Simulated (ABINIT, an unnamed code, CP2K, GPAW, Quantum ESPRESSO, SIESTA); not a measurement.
**Code comparison for Pt3Ti (P1, 4 atoms in the cell)**

Self-consistent single point.

```
Pt3Ti
1.0
    3.92000     0.00000     0.00000
    0.00000     3.92000     0.00000
    0.00000     0.00000     3.92000
Ti Pt
1 3
Direct
  0.99370   0.01374   0.01280
  0.01022   0.48850   0.49204
  0.48836   0.01025   0.49282
  0.50772   0.48751   0.00234
```

All programs got the same cell, k-point mesh and kind of occupations (in the unnamed code's words: kpoints.mp_grid.grid = 5 5 5; scf.occupations.method = gaussian; scf.occupations.width = 0.0073 Ry); potentials, basis and cutoffs are each program's usual ones.

```tsv
code	model	pressure (GPa)	largest force (eV/Å)	cutoff
unnamed code	PBE, PAW files	6.95	1.460	default
GPAW	PBE, GPAW PAW datasets PBE (gpaw-data 1.0.1)	7.11	1.447	850 eV
ABINIT	PBE, norm-conserving pseudopotentials (PseudoDojo nc-sr-05 PBE standard)	6.67	1.454	42 Ha
SIESTA	GGA PBE, numerical atomic orbitals DZP, PseudoDojo PBE standard norm-conserving potentials (rewritten from UPF to PSML)	7.19	1.771	grid 350 Ry
Quantum ESPRESSO	PBE, PSlibrary ultrasoft (PBE) pseudopotentials	8.80	1.540	60 Ry
CP2K	PBE, GPW, DZVP-MOLOPT-SR-GTH basis, GTH-PBE potentials (GTH_POTENTIALS)	7.08	1.539	grid 600 Ry
```

Size of the force on each atom (eV/Å): Sizes of forces hide their directions.

```json
[
 {"code": "unnamed code", "Ti1": "0.555", "Pt2": "1.200", "Pt3": "1.460", "Pt4": "0.952"},
 {"code": "GPAW", "Ti1": "0.565", "Pt2": "1.191", "Pt3": "1.447", "Pt4": "0.949"},
 {"code": "ABINIT", "Ti1": "0.557", "Pt2": "1.196", "Pt3": "1.454", "Pt4": "0.949"},
 {"code": "SIESTA", "Ti1": "0.712", "Pt2": "1.458", "Pt3": "1.771", "Pt4": "1.196"},
 {"code": "Quantum ESPRESSO", "Ti1": "0.585", "Pt2": "1.264", "Pt3": "1.540", "Pt4": "1.009"},
 {"code": "CP2K", "Ti1": "0.608", "Pt2": "1.268", "Pt3": "1.539", "Pt4": "1.010"}
]
```

The spread over the programs that give each value: pressure within 2.13 GPa; largest force within 0.324 eV/Å.

The starting cell has typed, rounded lattice constants, without a prior relaxation at this level. Its atoms were displaced at random from the sites of space group no. 221. On the unnamed code's run: Spin-orbit coupling is off. Spin polarisation is off. In the base run, with a pressure of about 7 GPa the cell is away from its equilibrium volume at this level. In the base run, forces exceed 1 eV/Å.

Task: Why do the programs differ, and what cannot be compared?

Result: Differences of this kind can come from the potentials, where these differ, and from what each basis and cutoff leave unconverged. The valence holds different numbers of electrons (unnamed code 66, GPAW 60, ABINIT 66, SIESTA 66, Quantum ESPRESSO 42, CP2K 66). The zero of total energies and Fermi levels follows the potentials and each program's conventions, so they are not compared here. SIESTA and CP2K use small atom-centred bases, whose incompleteness enters pressures, forces and empty levels differently from a plane-wave cutoff. The unnamed code's pressure is given at a fixed set of plane waves, as the other plane-wave codes print theirs; with its correction for the finite basis it is 7.04 GPa. The unnamed code's smearing width was typed in Ry to four decimals, so it matches the others to a few per cent. In the pressure, Quantum ESPRESSO (by 1.77) lies more than 1 GPa from the median of the plane-wave programs. In the force vectors, SIESTA (by 0.316), Quantum ESPRESSO (by 0.083) and CP2K (by 0.082) lie more than 0.08 eV/Å from the median of the plane-wave programs.

Left out of this page: Elk and FLEUR (not drawn, or without a comparable value).

Keys are those of the unnamed code.
